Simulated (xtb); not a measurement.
xtb 6.7.1, GFN2-xTB: W(NMe)(NtBu)(NMe2)(Me) (C[N]=[W]([CH3])(=[N]C(C)(C)C)[N](C)C), 33 atoms. The geometry is a generated start, not checked to be a minimum at this level.

```json
{
  "run_flags": "--grad",
  "method": "GFN2-xTB",
  "--acc": "1 (default)",
  "--etemp (K)": "300 (default)",
  "basis_functions": "75",
  "valence_electrons": "74"
}
```

Charge 0 and multiplicity 1 are set for this test and not shown to be the ground state.

One run each on 1 thread. Values of broydamp tried: 0.02, 0.05, 0.1, 0.2, 0.4 (default), 0.6, 0.8, 1.

Question: Predict the course of the SCC iterations along this series.

Answer: Fewest SCC iterations: 0.1 with 22. The count rises to 36 at 0.02. All converge to one solution.

| broydamp | SCC iterations | end |
|---|---|---|
| 0.02 | 36 | same solution |
| 0.05 | 27 | same solution |
| 0.1 | 22 | same solution |
| 0.2 | 24 | same solution |
| 0.4 (default) | 24 | same solution |
| 0.6 | 27 | same solution |
| 0.8 | 36 | same solution |
| 1 | 36 | same solution |
